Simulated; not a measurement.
**Response to strain in Sn**

Consider Sn in the diamond structure (space group Fd-3m, No. 227; relaxed with 0.1 eV smearing).

```yaml
crystal:
  lattice:
    - [0.00000, 3.32790, 3.32790]
    - [3.32790, 0.00000, 3.32790]
    - [3.32790, 3.32790, 0.00000]
  atoms:
    - { symbol: Sn, position: [0.50000, 0.50000, 0.50000] }
    - { symbol: Sn, position: [0.75000, 0.75000, 0.75000] }
```

Cartesian axes are those of the cell as printed.

Strains are applied to the cell and any free atomic positions relax; under biaxial strain the out-of-plane vector relaxes too.

Level of theory: PBE, PAW, cutoff 420 eV, no SOC, earlier PAW set.

Notes on the quantities. pressure: mean of the normal stresses, compression positive; energy relative to the base: free energy F.

```tsv
case	pressure	space group	energy relative to the base	shortest interatomic distance
base	0.0 GPa	Fd-3m (No. 227)	0 meV/atom	2.882 Å
biaxial strain −2.60 %, plane normal [001], relaxed out of plane	1.1 GPa	I4_1/amd (No. 141)	+9.3 meV/atom	2.857 Å
biaxial strain −1.84 %, plane normal [001], relaxed out of plane	0.7 GPa	I4_1/amd (No. 141)	+4.6 meV/atom	2.864 Å
biaxial strain −0.73 %, plane normal [001], relaxed out of plane	0.3 GPa	I4_1/amd (No. 141)	+0.7 meV/atom	2.875 Å
biaxial strain −4.41 %, plane normal [110], relaxed out of plane	2.3 GPa	Imma (No. 74)	+34 meV/atom	2.813 Å
biaxial strain +0.20 %, plane normal [110], relaxed out of plane	-0.1 GPa	Imma (No. 74)	+0.1 meV/atom	2.884 Å
biaxial strain +4.93 %, plane normal [110], relaxed out of plane	-2.0 GPa	Imma (No. 74)	+37 meV/atom	2.925 Å
isotropic strain −5.14 %	8.3 GPa	Fd-3m (No. 227)	+120 meV/atom	2.734 Å
isotropic strain +1.21 %	-1.2 GPa	Fd-3m (No. 227)	+5.1 meV/atom	2.917 Å
uniaxial strain ε_zz = −4.59 %	1.9 GPa	I4_1/amd (No. 141)	+14 meV/atom	2.839 Å
```

A biaxial case was relaxed in a doubled cell and then solved in the primitive one. Stability against distortions was not tested.
